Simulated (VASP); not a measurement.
# GaSb: transverse stress against strain

GaSb (zinc blende, F-43m, 27.682 Å³/atom and stress up to 0.12 GPa in the relaxed cell, cube axes along x, y and z) under an equal strain ε along x and y, with z held. LDA in VASP (plane waves, PAW), 480 eV, 10×10×10 Γ-centred mesh, Gaussian smearing 0.05 eV; ions are relaxed, or left where forces stay under 0.02 eV/Å, within the symmetry of each cell. Stress is positive for a compressed cell.

Here s stands for strain and y for stress zz.

| strain (%) | stress zz (GPa) |
|---|---|
| -1.50 | 1.46 |
| -1.00 | 0.99 |
| -0.50 | 0.54 |
| 0.00 | 0.12 |
| 0.50 | -0.27 |
| 1.00 | -0.63 |
| 1.50 | -0.98 |
| 3.00 | ? |

The 7 complete rows are fitted with a straight line, y against s. Means: s 0, y 0.176. About the means, the sum of products is -5.6850 and the sum of squares of s is 7.0000; the slope is their ratio. Least squares gives y = 0.176 - 0.8121·s. Residuals (row less fit): 0.066, 0.002, -0.042, -0.056, -0.040, 0.006, 0.062; standard error 0.054 (degrees of freedom: 5). The slope gives the elastic constant 2C12 = 81 ± 2 GPa (± standard error of the fit, which holds the terms cut off).

Task: Estimate the missing y (s = 3.00); what did the run itself give?

Result: y = 0.176 - 0.8121 × 3.0 = -2.260 GPa. The calculation gives -1.92 GPa, 0.340 GPa above the prediction (10.1 % of the range of y in the table). The row lies outside the fitted rows, so this is an extrapolation. From the scatter of the fitted rows alone, a prediction at this place has a standard error of 0.085 GPa, so the miss is 4.0 times that.

A polynomial of degree 2 through the 12 other runs of the series gives -1.88 there, so most of the miss is curvature that the fit leaves out. This level leaves no gap over 0.05 eV at strain 0.50 %. Spin-orbit coupling is left out, which can shift these values for the heavy elements here. Rows are the converged runs of the series near zero and its far end, less any whose ions stayed unrelaxed beside relaxed ones; series whose fitted rows scatter by over a few per cent of the range, as at a crossing or softening among them, aren't shown in this form. Most that stay on the fit to the last digits aren't either.
